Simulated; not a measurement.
HfS₂ (P-3m1), the program with r2SCAN+D4 with spin-orbit coupling, rigid bands: N_c = 8.54e19 cm⁻³ at 300 K and an electron conductivity mass of 0.483 mₑ along y (a = (3.64, 0.00, 0.00) Å; b = (-1.82, 3.15, 0.00) Å; c = (0.00, 0.00, 5.97) Å).

Task: For 1e16 electrons per cm³ at 300 K, place the Fermi level, estimate the Seebeck coefficient of a parabolic band with constant τ, and give mobility and conductivity for τ = 50 fs.

Result: The level lies k_BT ln(N_c/n) = 0.234 eV below the conduction-band minimum. S ≈ −(k_B/e)[ln(N_c/n) + 5/2] = -996 μV/K, against -993 μV/K from the full bands (mean over directions). μ = eτ/m = 182 cm²/(V·s) and σ = neμ = 0.292 S/cm. τ is assumed, not computed.

Band transport and this doping are assumed; polarons and phonon drag are left out. Geometry: cell and atoms relaxed with r2SCAN+D4.

Computed structure with no diffraction record at hand here (it may be known, metastable or hypothetical): HfS2 (P-3m1).
